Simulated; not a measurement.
## ZrB2: response to strain

Consider ZrB2 (space group P6/mmm, No. 191; a = 3.1714 Å, c = 3.5418 Å; relaxed with 0.1 eV smearing). Axes: x lies along a and z along c of the hexagonal cell.

Strains are applied to the cell and any free atomic positions relax.

The values are results of DFT with PBE, PAW potentials and a 420 eV plane-wave cutoff, no SOC, not measurements.

Notes on the quantities. pressure: mean of the normal stresses, compression positive; energy relative to the base: free energy F.

```tsv
change	pressure	volume per atom	energy relative to the base
base	0.0 GPa	10.28 Å³	0 meV/atom
uniaxial strain ε_xx = −3.00 %	8.1 GPa	9.98 Å³	+17 meV/atom
uniaxial strain ε_xx = −2.50 %	6.7 GPa	10.03 Å³	+12 meV/atom
uniaxial strain ε_xx = −2.00 %	5.2 GPa	10.08 Å³	+7.5 meV/atom
uniaxial strain ε_xx = −1.00 %	2.5 GPa	10.18 Å³	+1.8 meV/atom
uniaxial strain ε_xx = −0.50 %	1.3 GPa	10.23 Å³	+0.5 meV/atom
uniaxial strain ε_xx = +0.50 %	-1.2 GPa	10.34 Å³	+0.4 meV/atom
uniaxial strain ε_xx = +1.50 %	-3.5 GPa	10.44 Å³	+3.9 meV/atom
uniaxial strain ε_xx = +2.00 %	(withheld)	10.49 Å³	(withheld)
uniaxial strain ε_xx = +2.50 %	-5.7 GPa	10.54 Å³	+11 meV/atom
```

Q: Some entries are withheld; estimate them.

A: 
- uniaxial strain ε_xx = +2.00 %, pressure: -4.6 GPa
- uniaxial strain ε_xx = +2.00 %, energy relative to the base: +6.9 meV/atom

Whether these cells are dynamically stable was not tested. The final runs are not spin-polarised.
